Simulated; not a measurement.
Start from GaN (space group Pnma, No. 62).

```
CELL_PARAMETERS angstrom
      6.06454     0.00000     0.00000
      0.00000     3.29546     0.00000
      0.00000     0.00000     5.40893
ATOMIC_POSITIONS crystal
  Ga 0.66788 0.75000 0.90225
  Ga 0.83212 0.25000 0.40225
  Ga 0.33212 0.25000 0.09775
  Ga 0.16788 0.75000 0.59775
  N  0.32834 0.75000 0.89972
  N  0.17166 0.25000 0.39972
  N  0.67166 0.25000 0.10028
  N  0.82834 0.75000 0.60028
```

Calculations: plane-wave PAW DFT at the PBE level (unnamed code 420 eV), no SOC.

Before the change:

| Property | Result |
|---|---|
| Gap between the host's bands | 1.61 eV |
| Gap character | direct at Γ |

One thing is altered: 0.540 holes added to each cell, a density of 5.0×10^21 cm⁻³, with a uniform compensating background at fixed cell and a 300 K Fermi–Dirac width.

### Question
How does this affect the largest internal atomic displacement?

### Answer
The largest internal atomic displacement comes out as 0.014 Å.

### Question
What does the calculation give for the Fermi level from band edge after the change?

### Answer
The Fermi level relative to the doped band's edge (positive inside the band; to 0.05 eV) is +0.35 eV.

### Question
Estimate the effect on the gap between the host's bands.

### Answer
The gap between the host's bands increases by 0.18 eV, from 1.61 eV to 1.78 eV.

### Question
Predict the new gap character.

### Answer
The gap character stays direct at Γ.

Carriers are added with a uniform compensating background; total energy and stress of such cells depend on the potential's zero and are not compared. No symmetry-breaking start was tried, so stability is untested. This is not the ambient-pressure structure of GaN.
